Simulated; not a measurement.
Amorphous silicon nitride (Si₄₅N₆₀), 105 atoms at 2.99 g/cm³, one PBE-relaxed geometry, zone centre. Methods: PBE, scalar-relativistic without spin-orbit coupling; r2SCAN, scalar-relativistic without spin-orbit coupling. Plane waves to 420 eV (r2SCAN 500 eV). At PBE the levels at the filled edge of the gap are localised (band-tail or defect states). All rungs ran without spin polarisation.

A CHGNet melt-quench gave the starting glass, which DFT then relaxed. N atoms were pushed apart under 1.9 Å during the dynamics, to hinder bonds among them. The hot cell started wider than the set density and was brought back towards it in steps. It is the lowest in DFT energy of 2 quenches. It is a model cell: composition and starting density were chosen by hand, and all elements were melted together. No dispersion term was used. Its density started from a set value of 2.99 and ended at 2.99 g/cm³. The quench (nominally 300 K/ps over its main leg) was far faster than any real one, so the model tends to hold more defects than a real film. One small periodic cell is one sample of the glass; other quenches scatter about these values. The volume was held where the preparation left it and the shape relaxed, at a PBE pressure of 2.1 GPa. Stress components on the final sampling reach 2.1 GPa.

The relaxation ran on the zone centre alone. At PBE the level gap is 2.82 eV on a 2×2×2 Γ-centred mesh, and the spacing at the zone centre alone 2.85 eV.

**Question.** What zone-centre spacing does r2SCAN give, roughly?

**Answer.** 3.31 eV (+0.46 eV against PBE).

The highest filled and the lowest empty state spread over these numbers of atoms (participation numbers): PBE: 15.9 and 54.2; r2SCAN: 15.5 and 55.8.
